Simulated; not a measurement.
Electronic density of states of amorphous indium oxide (In42O63), density 6.26 g/cm³, on a 2×2×2 Γ-centred mesh with a Gaussian width of 0.1 eV; energies count from the Fermi level, whose place inside the gap is arbitrary. Cell and mesh are small, so fine structure isn't converged. Method: PBE, scalar-relativistic without spin-orbit coupling (plane waves to 420 eV, PAW). Sampling: a 2×2×2 Γ-centred mesh; Fermi-Dirac width 0.02 eV; no spin polarisation. At PBE the levels at the filled edge of the gap are localised (band-tail or defect states). So small a spacing is near the smearing width and the bands' dispersion over the mesh, so it is a value of this cell and mesh.

A CHGNet melt-quench gave the starting glass, which DFT then relaxed. O atoms were pushed apart under 1.9 Å during the dynamics, to hinder bonds among them. The hot cell started wider than the set density and was brought back towards it in steps. It is the lowest in DFT energy of 4 quenches. It is a model cell: composition and starting density were chosen by hand, and all elements were melted together. No dispersion term was used. Its density started from a set value of 6.26 and ended at 6.26 g/cm³. The simulated quench (nominally 180 K/ps over its main leg) is rapid and tends to freeze in more defects than a deposited or slowly cooled glass has. A cell of this size samples the disorder only roughly. The volume was held where the preparation left it and the shape relaxed, at a PBE pressure of -2.9 GPa (tension). Stress components on the final sampling reach 2.9 GPa.

```json
[
 {"E - EF (eV)": "-12.00", "states/(eV atom)": "0.76"},
 {"E - EF (eV)": "-11.90", "states/(eV atom)": "0.69"},
 {"E - EF (eV)": "-11.80", "states/(eV atom)": "0.62"},
 {"E - EF (eV)": "-11.70", "states/(eV atom)": "0.47"},
 {"E - EF (eV)": "-11.60", "states/(eV atom)": "0.32"},
 {"E - EF (eV)": "-11.50", "states/(eV atom)": "0.22"},
 {"E - EF (eV)": "-11.40", "states/(eV atom)": "0.07"},
 {"E - EF (eV)": "-11.30", "states/(eV atom)": "0.00"},
 {"E - EF (eV)": "-11.20", "states/(eV atom)": "0.00"},
 {"E - EF (eV)": "-11.10", "states/(eV atom)": "0.00"},
 {"E - EF (eV)": "-11.00", "states/(eV atom)": "0.00"},
 {"E - EF (eV)": "-10.90", "states/(eV atom)": "0.00"},
 {"E - EF (eV)": "-10.80", "states/(eV atom)": "0.00"},
 {"E - EF (eV)": "-10.70", "states/(eV atom)": "0.00"},
 {"E - EF (eV)": "-10.60", "states/(eV atom)": "0.00"},
 {"E - EF (eV)": "-10.50", "states/(eV atom)": "0.00"},
 {"E - EF (eV)": "-10.40", "states/(eV atom)": "0.00"},
 {"E - EF (eV)": "-10.30", "states/(eV atom)": "0.00"},
 {"E - EF (eV)": "-10.20", "states/(eV atom)": "0.00"},
 {"E - EF (eV)": "-10.10", "states/(eV atom)": "0.00"},
 {"E - EF (eV)": "-10.00", "states/(eV atom)": "0.00"},
 {"E - EF (eV)": "-9.90", "states/(eV atom)": "0.00"},
 {"E - EF (eV)": "-9.80", "states/(eV atom)": "0.00"},
 {"E - EF (eV)": "-9.70", "states/(eV atom)": "0.00"},
 {"E - EF (eV)": "-9.60", "states/(eV atom)": "0.00"},
 {"E - EF (eV)": "-9.50", "states/(eV atom)": "0.00"},
 {"E - EF (eV)": "-9.40", "states/(eV atom)": "0.00"},
 {"E - EF (eV)": "-9.30", "states/(eV atom)": "0.00"},
 {"E - EF (eV)": "-9.20", "states/(eV atom)": "0.00"},
 {"E - EF (eV)": "-9.10", "states/(eV atom)": "0.00"},
 {"E - EF (eV)": "-9.00", "states/(eV atom)": "0.00"},
 {"E - EF (eV)": "-8.90", "states/(eV atom)": "0.00"},
 {"E - EF (eV)": "-8.80", "states/(eV atom)": "0.00"},
 {"E - EF (eV)": "-8.70", "states/(eV atom)": "0.00"},
 {"E - EF (eV)": "-8.60", "states/(eV atom)": "0.00"},
 {"E - EF (eV)": "-8.50", "states/(eV atom)": "0.00"},
 {"E - EF (eV)": "-8.40", "states/(eV atom)": "0.00"},
 {"E - EF (eV)": "-8.30", "states/(eV atom)": "0.00"},
 {"E - EF (eV)": "-8.20", "states/(eV atom)": "0.00"},
 {"E - EF (eV)": "-8.10", "states/(eV atom)": "0.00"},
 {"E - EF (eV)": "-8.00", "states/(eV atom)": "0.00"},
 {"E - EF (eV)": "-7.90", "states/(eV atom)": "0.00"},
 {"E - EF (eV)": "-7.80", "states/(eV atom)": "0.00"},
 {"E - EF (eV)": "-7.70", "states/(eV atom)": "0.00"},
 {"E - EF (eV)": "-7.60", "states/(eV atom)": "0.00"},
 {"E - EF (eV)": "-7.50", "states/(eV atom)": "0.00"},
 {"E - EF (eV)": "-7.40", "states/(eV atom)": "0.00"},
 {"E - EF (eV)": "-7.30", "states/(eV atom)": "0.00"},
 {"E - EF (eV)": "-7.20", "states/(eV atom)": "0.00"},
 {"E - EF (eV)": "-7.10", "states/(eV atom)": "0.00"},
 {"E - EF (eV)": "-7.00", "states/(eV atom)": "0.00"},
 {"E - EF (eV)": "-6.90", "states/(eV atom)": "0.00"},
 {"E - EF (eV)": "-6.80", "states/(eV atom)": "0.00"},
 {"E - EF (eV)": "-6.70", "states/(eV atom)": "0.00"},
 {"E - EF (eV)": "-6.60", "states/(eV atom)": "0.00"},
 {"E - EF (eV)": "-6.50", "states/(eV atom)": "0.00"},
 {"E - EF (eV)": "-6.40", "states/(eV atom)": "0.00"},
 {"E - EF (eV)": "-6.30", "states/(eV atom)": "0.00"},
 {"E - EF (eV)": "-6.20", "states/(eV atom)": "0.00"},
 {"E - EF (eV)": "-6.10", "states/(eV atom)": "0.00"},
 {"E - EF (eV)": "-6.00", "states/(eV atom)": "0.00"},
 {"E - EF (eV)": "-5.90", "states/(eV atom)": "0.00"},
 {"E - EF (eV)": "-5.80", "states/(eV atom)": "0.05"},
 {"E - EF (eV)": "-5.70", "states/(eV atom)": "0.17"},
 {"E - EF (eV)": "-5.60", "states/(eV atom)": "0.31"},
 {"E - EF (eV)": "-5.50", "states/(eV atom)": "0.43"},
 {"E - EF (eV)": "-5.40", "states/(eV atom)": "0.51"},
 {"E - EF (eV)": "-5.30", "states/(eV atom)": "0.53"},
 {"E - EF (eV)": "-5.20", "states/(eV atom)": "0.52"},
 {"E - EF (eV)": "-5.10", "states/(eV atom)": "0.54"},
 {"E - EF (eV)": "-5.00", "states/(eV atom)": "0.54"},
 {"E - EF (eV)": "-4.90", "states/(eV atom)": "0.49"},
 {"E - EF (eV)": "-4.80", "states/(eV atom)": "0.44"},
 {"E - EF (eV)": "-4.70", "states/(eV atom)": "0.41"},
 {"E - EF (eV)": "-4.60", "states/(eV atom)": "0.41"},
 {"E - EF (eV)": "-4.50", "states/(eV atom)": "0.39"},
 {"E - EF (eV)": "-4.40", "states/(eV atom)": "0.32"},
 {"E - EF (eV)": "-4.30", "states/(eV atom)": "0.30"},
 {"E - EF (eV)": "-4.20", "states/(eV atom)": "0.31"},
 {"E - EF (eV)": "-4.10", "states/(eV atom)": "0.30"},
 {"E - EF (eV)": "-4.00", "states/(eV atom)": "0.31"},
 {"E - EF (eV)": "-3.90", "states/(eV atom)": "0.39"},
 {"E - EF (eV)": "-3.80", "states/(eV atom)": "0.47"},
 {"E - EF (eV)": "-3.70", "states/(eV atom)": "0.52"},
 {"E - EF (eV)": "-3.60", "states/(eV atom)": "0.54"},
 {"E - EF (eV)": "-3.50", "states/(eV atom)": "0.54"},
 {"E - EF (eV)": "-3.40", "states/(eV atom)": "0.57"},
 {"E - EF (eV)": "-3.30", "states/(eV atom)": "0.62"},
 {"E - EF (eV)": "-3.20", "states/(eV atom)": "0.61"},
 {"E - EF (eV)": "-3.10", "states/(eV atom)": "0.58"},
 {"E - EF (eV)": "-3.00", "states/(eV atom)": "0.61"},
 {"E - EF (eV)": "-2.90", "states/(eV atom)": "0.62"},
 {"E - EF (eV)": "-2.80", "states/(eV atom)": "0.61"},
 {"E - EF (eV)": "-2.70", "states/(eV atom)": "0.67"},
 {"E - EF (eV)": "-2.60", "states/(eV atom)": "0.74"},
 {"E - EF (eV)": "-2.50", "states/(eV atom)": "0.75"},
 {"E - EF (eV)": "-2.40", "states/(eV atom)": "0.78"},
 {"E - EF (eV)": "-2.30", "states/(eV atom)": "0.82"},
 {"E - EF (eV)": "-2.20", "states/(eV atom)": "0.81"},
 {"E - EF (eV)": "-2.10", "states/(eV atom)": "0.82"},
 {"E - EF (eV)": "-2.00", "states/(eV atom)": "0.84"},
 {"E - EF (eV)": "-1.90", "states/(eV atom)": "0.84"},
 {"E - EF (eV)": "-1.80", "states/(eV atom)": "0.84"},
 {"E - EF (eV)": "-1.70", "states/(eV atom)": "0.84"},
 {"E - EF (eV)": "-1.60", "states/(eV atom)": "0.83"},
 {"E - EF (eV)": "-1.50", "states/(eV atom)": "0.84"},
 {"E - EF (eV)": "-1.40", "states/(eV atom)": "0.88"},
 {"E - EF (eV)": "-1.30", "states/(eV atom)": "0.94"},
 {"E - EF (eV)": "-1.20", "states/(eV atom)": "0.97"},
 {"E - EF (eV)": "-1.10", "states/(eV atom)": "1.01"},
 {"E - EF (eV)": "-1.00", "states/(eV atom)": "1.06"},
 {"E - EF (eV)": "-0.90", "states/(eV atom)": "1.15"},
 {"E - EF (eV)": "-0.80", "states/(eV atom)": "1.23"},
 {"E - EF (eV)": "-0.70", "states/(eV atom)": "1.17"},
 {"E - EF (eV)": "-0.60", "states/(eV atom)": "1.08"},
 {"E - EF (eV)": "-0.50", "states/(eV atom)": "0.83"},
 {"E - EF (eV)": "-0.40", "states/(eV atom)": "0.57"},
 {"E - EF (eV)": "-0.30", "states/(eV atom)": "0.37"},
 {"E - EF (eV)": "-0.20", "states/(eV atom)": "0.24"},
 {"E - EF (eV)": "-0.10", "states/(eV atom)": "0.08"},
 {"E - EF (eV)": "0.00", "states/(eV atom)": "0.01"},
 {"E - EF (eV)": "0.10", "states/(eV atom)": "0.01"},
 {"E - EF (eV)": "0.20", "states/(eV atom)": "0.01"},
 {"E - EF (eV)": "0.30", "states/(eV atom)": "0.00"},
 {"E - EF (eV)": "0.40", "states/(eV atom)": "0.00"},
 {"E - EF (eV)": "0.50", "states/(eV atom)": "0.00"},
 {"E - EF (eV)": "0.60", "states/(eV atom)": "0.00"},
 {"E - EF (eV)": "0.70", "states/(eV atom)": "0.00"},
 {"E - EF (eV)": "0.80", "states/(eV atom)": "0.00"},
 {"E - EF (eV)": "0.90", "states/(eV atom)": "0.00"},
 {"E - EF (eV)": "1.00", "states/(eV atom)": "0.01"},
 {"E - EF (eV)": "1.10", "states/(eV atom)": "0.04"},
 {"E - EF (eV)": "1.20", "states/(eV atom)": "0.06"},
 {"E - EF (eV)": "1.30", "states/(eV atom)": "0.03"},
 {"E - EF (eV)": "1.40", "states/(eV atom)": "0.00"},
 {"E - EF (eV)": "1.50", "states/(eV atom)": "0.00"},
 {"E - EF (eV)": "1.60", "states/(eV atom)": "0.03"},
 {"E - EF (eV)": "1.70", "states/(eV atom)": "0.06"},
 {"E - EF (eV)": "1.80", "states/(eV atom)": "0.09"},
 {"E - EF (eV)": "1.90", "states/(eV atom)": "0.08"},
 {"E - EF (eV)": "2.00", "states/(eV atom)": "0.04"},
 {"E - EF (eV)": "2.10", "states/(eV atom)": "0.03"},
 {"E - EF (eV)": "2.20", "states/(eV atom)": "0.04"},
 {"E - EF (eV)": "2.30", "states/(eV atom)": "0.04"},
 {"E - EF (eV)": "2.40", "states/(eV atom)": "0.05"},
 {"E - EF (eV)": "2.50", "states/(eV atom)": "0.06"},
 {"E - EF (eV)": "2.60", "states/(eV atom)": "0.06"},
 {"E - EF (eV)": "2.70", "states/(eV atom)": "0.07"},
 {"E - EF (eV)": "2.80", "states/(eV atom)": "0.09"},
 {"E - EF (eV)": "2.90", "states/(eV atom)": "0.14"},
 {"E - EF (eV)": "3.00", "states/(eV atom)": "0.18"},
 {"E - EF (eV)": "3.10", "states/(eV atom)": "0.17"},
 {"E - EF (eV)": "3.20", "states/(eV atom)": "0.17"},
 {"E - EF (eV)": "3.30", "states/(eV atom)": "0.15"},
 {"E - EF (eV)": "3.40", "states/(eV atom)": "0.11"},
 {"E - EF (eV)": "3.50", "states/(eV atom)": "0.11"},
 {"E - EF (eV)": "3.60", "states/(eV atom)": "0.14"},
 {"E - EF (eV)": "3.70", "states/(eV atom)": "0.16"},
 {"E - EF (eV)": "3.80", "states/(eV atom)": "0.22"},
 {"E - EF (eV)": "3.90", "states/(eV atom)": "0.27"},
 {"E - EF (eV)": "4.00", "states/(eV atom)": "0.32"},
 {"E - EF (eV)": "4.10", "states/(eV atom)": "0.31"},
 {"E - EF (eV)": "4.20", "states/(eV atom)": "0.28"},
 {"E - EF (eV)": "4.30", "states/(eV atom)": "0.31"},
 {"E - EF (eV)": "4.40", "states/(eV atom)": "0.30"},
 {"E - EF (eV)": "4.50", "states/(eV atom)": "0.33"},
 {"E - EF (eV)": "4.60", "states/(eV atom)": "0.38"},
 {"E - EF (eV)": "4.70", "states/(eV atom)": "0.34"},
 {"E - EF (eV)": "4.80", "states/(eV atom)": "0.32"},
 {"E - EF (eV)": "4.90", "states/(eV atom)": "0.37"},
 {"E - EF (eV)": "5.00", "states/(eV atom)": "0.34"},
 {"E - EF (eV)": "5.10", "states/(eV atom)": "0.30"},
 {"E - EF (eV)": "5.20", "states/(eV atom)": "0.30"},
 {"E - EF (eV)": "5.30", "states/(eV atom)": "0.32"},
 {"E - EF (eV)": "5.40", "states/(eV atom)": "0.29"},
 {"E - EF (eV)": "5.50", "states/(eV atom)": "0.28"},
 {"E - EF (eV)": "5.60", "states/(eV atom)": "0.26"},
 {"E - EF (eV)": "5.70", "states/(eV atom)": "0.18"},
 {"E - EF (eV)": "5.80", "states/(eV atom)": "0.19"},
 {"E - EF (eV)": "5.90", "states/(eV atom)": "0.24"},
 {"E - EF (eV)": "6.00", "states/(eV atom)": "0.28"},
 {"E - EF (eV)": "6.10", "states/(eV atom)": "0.29"},
 {"E - EF (eV)": "6.20", "states/(eV atom)": "0.27"},
 {"E - EF (eV)": "6.30", "states/(eV atom)": "0.28"},
 {"E - EF (eV)": "6.40", "states/(eV atom)": "0.28"},
 {"E - EF (eV)": "6.50", "states/(eV atom)": "0.30"},
 {"E - EF (eV)": "6.60", "states/(eV atom)": "0.34"},
 {"E - EF (eV)": "6.70", "states/(eV atom)": "0.34"},
 {"E - EF (eV)": "6.80", "states/(eV atom)": "0.32"},
 {"E - EF (eV)": "6.90", "states/(eV atom)": "0.35"},
 {"E - EF (eV)": "7.00", "states/(eV atom)": "0.34"},
 {"E - EF (eV)": "7.10", "states/(eV atom)": "0.31"},
 {"E - EF (eV)": "7.20", "states/(eV atom)": "0.31"}
]
```

The level gap on this mesh is 0.31 eV; the broadening fills part of it in the curve.
